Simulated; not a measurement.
## Worked sum: formation energy of V_Sc in Sc (hcp, P6₃/mmc)

Consider the formation energy of V_Sc in Sc (hcp, P6₃/mmc). Reaction: 35 Sc (hcp) → cell A.

A: a supercell of 36 sites of Sc (hcp, P6₃/mmc) with one empty Sc site amid 12 Sc; spin state with PBE: run without spin.

Setting: static, neutral cells (PAW) whose structures rest at the PBE level. The program runs with its default PAW set. Other levels take these structures. The lattices are those relaxed with PBE, so at other levels the solids can be strained. Larger cells are relaxed from a start prepared with the learned potential CHGNet, on a coarser mesh till forces fall under 0.03 eV/Å, which some starts already meet. A dispersion term (D3(BJ), or D4 for r2SCAN) was computed beside these levels and is taken off wherever the name lacks it. The PAW files were made for PBE and serve at the other functionals too. Space groups of crystals are read within 0.01 Å. Mesh and cell size may move defect energies by 0.1 eV or more. Cell A has symmetry P-6m2 within 0.02 Å and got no random move, so less symmetric positions, which may lie lower, weren't tried.

Total energies of the cells in eV, at zero smearing width. They compare only within one column; the weights balance every element.

| cell | atoms | weight | r2SCAN |
|---|---|---|---|
| A: Sc:V_Sc | 35 | +1 | -74917.92604 |
| Sc (hcp) | 36 | −35/36 | -77060.60946 |

r2SCAN: (-74917.92604) − 35/36 × (-77060.60946) = 2.111 eV.

What follows from the r2SCAN value: With the reservoirs of the reaction as written, and without entropy terms or charged states, the share of sites that hold the defect in equilibrium is exp(−2.11 eV/k_BT) = 2.3×10^-11 at 1000 K.
